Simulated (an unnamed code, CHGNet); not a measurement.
Equilibrium lattice constant a of L1₀ (CuAu-type) FePd at several levels of theory, for the two-atom primitive tetragonal cell (a of the four-atom, fcc-like cell is √2 times longer)

No measured value is used here.

| level (code) | value (Å) |
|---|---|
| CHGNet 0.3.0 | 2.782 |
| LDA (unnamed code) | (withheld) |
| PBE (unnamed code) | 2.711 |
| PBEsol-D3(BJ) (unnamed code) | 2.640 |
| rVV10 (unnamed code) | (withheld) |
| r²SCAN (unnamed code) | 2.707 |
| r²SCAN+rVV10 (unnamed code) | 2.695 |
| HSE06-D3(BJ) (unnamed code) | 2.703 |
| PBE0 (unnamed code) | (withheld) |
| r²SCAN0 (unnamed code) | 2.750 |
| r²SCANh (unnamed code) | 2.715 |

Question: What belongs in the gaps?

Answer: 
- LDA (unnamed code), value (Å): 2.635
- rVV10 (unnamed code), value (Å): 2.725
- PBE0 (unnamed code), value (Å): 2.753

Spin-polarised runs: LDA (parallel moments), PBE (parallel moments), PBEsol-D3(BJ) (parallel moments), rVV10 (parallel moments), r²SCAN (parallel moments), r²SCAN+rVV10 (parallel moments), HSE06-D3(BJ) (parallel moments), PBE0 (parallel moments), r²SCAN0 (parallel moments), r²SCANh (parallel moments). Cutoffs and k meshes differ between the levels. The unnamed code's density-functional and Hartree–Fock values are scalar-relativistic unless marked +SOC, with PAW data made under PBE.

Machine-learned potentials (CHGNet 0.3.0) are trained on DFT data: a solid inside that data is no test of them.
